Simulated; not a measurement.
Functionals compared on the (001) (indexed on the two-atom tetragonal cell) surface of TiAl in its 1x1 cell (cut with top plane Al, bottom plane Ti), outermost plane spacing 2.03 Å in the ideal cut, in the program (plane waves, PAW). The structure was relaxed with PBE; the other rows are single points on it, each with its references at the same level. Cutoff 420 eV (500 eV for r2SCAN). The surface energy is the mean of two unlike faces.

Set-up: 6 atoms, Al3Ti3, 10.2 Å thick at the start (thin: gaps and levels are the slab's own); mesh 13x13x1; 0.1 eV smearing; dipole correction on; all atoms relaxed; start symmetry kept, larger cells not searched; no spin, no spin-orbit, no U. These notes are the PBE run's.

```json
[
 {"functional": "PBE", "surface energy (J/m²)": "2.12", "work function of the top face (eV)": "4.10", "rough cost of the single point": "–"},
 {"functional": "LDA", "surface energy (J/m²)": "2.32", "work function of the top face (eV)": "4.28", "rough cost of the single point": "very roughly 8 core-seconds"},
 {"functional": "PBEsol", "surface energy (J/m²)": "2.27", "work function of the top face (eV)": "4.16", "rough cost of the single point": "around 8 core-seconds (rough)"},
 {"functional": "RPBE", "surface energy (J/m²)": "___", "work function of the top face (eV)": "___", "rough cost of the single point": "around 8 core-seconds (rough)"},
 {"functional": "r2SCAN", "surface energy (J/m²)": "2.30", "work function of the top face (eV)": "4.10", "rough cost of the single point": "roughly 22 core-seconds"}
]
```

Some entries are withheld; supply them.


- RPBE, surface energy (J/m²): 2.01
- RPBE, work function of the top face (eV): 4.02

The program is a quantum-chemistry and plane-wave code.
